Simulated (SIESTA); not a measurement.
Input and output of a self-consistent single point for a (001) slab of PbTe (cut from a parent of space group no. 225; 4 atoms in the cell) (SIESTA).

Method: LDA PW92, numerical atomic orbitals DZP, PseudoDojo LDA standard norm-conserving potentials (rewritten from UPF to PSML) (SIESTA).

The change in words: lattice scaled in the plane by 0.985. Reference geometry:
```xyz
4
Lattice="4.5679 0.0000 0.0000 -4.5679 4.5679 0.0000 0.0000 0.0000 19.2300" Properties=species:S:1:pos:R:3 pbc="T T T"
Pb     0.0123     0.0169    11.2381
Pb     2.2449     2.3015     7.9211
Te     2.3239     2.3054    11.2450
Te    -0.0131    -0.0559     8.0559
```

Reference input (self-consistent single point, DFT, LDA PW92, numerical atomic orbitals DZP, PseudoDojo LDA standard norm-conserving potentials (rewritten from UPF to PSML)): XC.functional = LDA; XC.authors = PW92; potentials = PseudoDojo LDA standard; PAO.BasisSize = DZP; PAO.EnergyShift = 0.01 Ry; MeshCutoff = 350 Ry; kgrid.MonkhorstPack = 6 4 1; OccupationFunction = FD; ElectronicTemperature = 0.1 eV; MaxSCFIterations = 150; SCF.Mixer.Method = Pulay; SCF.Mixer.Weight = 0.1. This run's input differs from it in these lines:

```diff
@@ -12,4 +12,4 @@
 %block LatticeVectors
-     4.567910000    0.000000000    0.000000000
-    -4.567910000    4.567910000    0.000000000
+     4.499391000    0.000000000    0.000000000
+    -4.499391000    4.499391000    0.000000000
      0.000000000    0.000000000   19.230000000
@@ -18,6 +18,6 @@
 %block AtomicCoordinatesAndAtomicSpecies
-     0.023168553    0.031869709   21.236837544  1
-     4.242270882    4.349231219   14.968648681  1
-     4.391476711    4.356559871   21.249956080  2
-    -0.024817284   -0.105570569   15.223460788  2
+     0.022821023    0.031391661   21.236837544  1
+     4.178636494    4.283992417   14.968648681  1
+     4.325604224    4.291211139   21.249956080  2
+    -0.024445023   -0.103987002   15.223460788  2
 %endblock AtomicCoordinatesAndAtomicSpecies
```

Output (repeated stretches shortened):

```
        iscf     Eharris(eV)        E_KS(eV)     FreeEng(eV)     dDmax    Ef(eV) dHmax(eV)
   scf:    1    -9516.279172    -9509.848811    -9509.849763  0.678698 -3.293665  4.474403
   scf:    2    -9510.292850    -9510.083494    -9510.084830  0.029990 -3.333565  3.392436
   scf:    3    -9510.583465    -9510.361709    -9510.363991  0.051041 -3.428151  1.979753
   scf:    4    -9510.528981    -9510.471784    -9510.474957  0.052750 -3.558051  0.914408
   scf:    5    -9510.414803    -9510.463982    -9510.467301  0.039659 -3.579836  0.705349
   [... 5 lines left out ...]
   scf:   11    -9510.493541    -9510.493540    -9510.496339  0.000053 -3.563454  0.000483
   scf:   12    -9510.493536    -9510.493538    -9510.496339  0.000061 -3.563318  0.001611
   scf:   13    -9510.493543    -9510.493540    -9510.496339  0.000036 -3.563344  0.000060
   scf:   14    -9510.493540    -9510.493540    -9510.496339  0.000002 -3.563336  0.000048
SCF Convergence by DM+H criterion
max |DM_out - DM_in|         :     0.0000016290
max |H_out - H_in|      (eV) :     0.0000477906
SCF cycle converged after 14 iterations

Using DM_out to compute the final energy and forces

siesta: E_KS(eV) =            -9510.4935

siesta: E_KS - E_eggbox =     -9510.4935

siesta: Atomic forces (eV/Ang):
     1    0.024008    0.024905   -0.650966
     2    0.033084   -0.092601    0.945592
     3   -0.070181   -0.089209   -0.656161
     4    0.012590    0.157291    0.361163
   Tot   -0.000499    0.000386   -0.000371
   Max    0.945592
   Res    0.400784    sqrt( Sum f_i^2 / 3N )
   Max    0.945592    constrained

Stress tensor Voigt[x,y,z,yz,xz,xy] (kbar):       -0.05       -0.46       17.65        0.80        0.63        1.47
(Free)E + p*V (eV/cell)    -9511.8849
   [... lines left out ...]
siesta: FreeEng =     -9510.496339
   [... lines left out ...]

siesta: Cell volume =        389.302108 Ang**3

siesta: Pressure (static):
siesta:                Solid            Molecule  Units
siesta:          -0.00003885          0.00000590  Ry/Bohr**3
siesta:          -0.00356684          0.00054215  eV/Ang**3
siesta:          -5.71471059          0.86862412  kBar

siesta: Electric dipole (a.u.)  =    0.000000   -0.000000   -0.072189
siesta: Electric dipole (Debye) =    0.000000   -0.000000   -0.183486
```

The run converged in 14 iterations. Against the reference run the free energy falls by 6.3 meV/atom, the largest force goes from 1.035 to 0.951 eV/Å and the gap on the mesh goes from 1.210 to 1.044 eV.

The starting cell has typed, rounded lattice constants, without a prior relaxation at this level. The slab is cut from that crystal, and its faces are unrelaxed. Its atoms were displaced at random. For this run, on top of that: lattice scaled in the plane by 0.985. Spin-orbit coupling is off. Spin polarisation is off, though cut faces can carry moments; a gap of a slab can lie between surface states. Values carry the incompleteness of an atom-centred basis.
